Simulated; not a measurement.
Data:

A slab with vacuum along the third vector:

```yaml
crystal:
  lattice:
    - [4.17597, 0.00000, 0.00000]
    - [0.00000, 4.17597, 0.00000]
    - [0.00000, 0.00000, 29.00000]
  atoms:
    - { symbol: Ba, position: [0.00000, 0.00000, 0.28961] }
    - { symbol: O, position: [0.50000, 0.50000, 0.28421] }
    - { symbol: O, position: [0.00000, 0.50000, 0.35611] }
    - { symbol: O, position: [0.50000, 0.00000, 0.35611] }
    - { symbol: Sn, position: [0.50000, 0.50000, 0.35514] }
    - { symbol: Ba, position: [0.00000, 0.00000, 0.42876] }
    - { symbol: O, position: [0.50000, 0.50000, 0.42793] }
    - { symbol: O, position: [0.00000, 0.50000, 0.50000] }
    - { symbol: O, position: [0.50000, 0.00000, 0.50000] }
    - { symbol: Sn, position: [0.50000, 0.50000, 0.50000] }
    - { symbol: Ba, position: [0.00000, 0.00000, 0.57124] }
    - { symbol: O, position: [0.50000, 0.50000, 0.57207] }
    - { symbol: O, position: [0.00000, 0.50000, 0.64389] }
    - { symbol: O, position: [0.50000, 0.00000, 0.64389] }
    - { symbol: Sn, position: [0.50000, 0.50000, 0.64486] }
    - { symbol: Ba, position: [0.00000, 0.00000, 0.71039] }
    - { symbol: O, position: [0.50000, 0.50000, 0.71579] }
```

Set-up: 17 atoms, Ba4O10Sn3, 12.5 Å thick at the start; mesh 6x6x1; 0.025 eV smearing; dipole correction on; single point; on the structure that PBE left under its start's symmetry; no spin, no spin-orbit, no U.

Task: What is the computed gap of the slab on its k-mesh (r2SCAN, at the PBE geometry)?

Result: 1.87 eV

Task: What highest filled level below the top vacuum level does r2SCAN, at the PBE geometry give?

Result: 4.00 eV
